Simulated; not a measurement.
# Thickness series in AlP

Consider AlP in the zinc blende structure (space group F-43m, No. 216).

```xyz
2
Lattice="0.0000 2.7393 2.7393 2.7393 0.0000 2.7393 2.7393 2.7393 0.0000" Properties=species:S:1:pos:R:3 pbc="T T T"
P      1.3697     1.3697     1.3697
Al     0.0000     0.0000     0.0000
```

Cartesian axes are those of the cell as printed.

Free-standing slabs (2 atom(s) a layer) normal to [110] with 15 Å of vacuum; in-plane cell held at bulk, atoms relaxed from the bulk cut and keeping its symmetry. The single layer thus stays flat, as separate zigzag Al–P chains; buckling was not tried.

Calculations: r2SCAN (plane waves to 500 eV, PAW, without spin-orbit coupling).

Computed cases, in order: 1 layer; 2 layers; 3 layers; 4 layers; 5 layers; 6 layers; 7 layers.

Between which two neighbouring cases does the gap turn between direct and indirect?

Between 1 layer (0.67 eV, direct at U) and 2 layers (2.66 eV, indirect, Z–U (30 % along) → X). The whole series: 1 layer: 0.67 eV, direct at U; 2 layers: 2.66 eV, indirect, Z–U (30 % along) → X; 3 layers: 0.71 eV, indirect, Z → X; 4 layers: 1.78 eV, indirect, Γ → k = (0.444, 0, 0) in the run's primitive reciprocal basis; 5 layers: 1.39 eV, indirect, Γ → X; 6 layers: 1.63 eV, indirect, Γ → X; 7 layers: 1.42 eV, indirect, Γ → X.

Whether these cells are dynamically stable was not tested. k-point labels follow each cell's own Brillouin zone.

The program is an electronic-structure code.
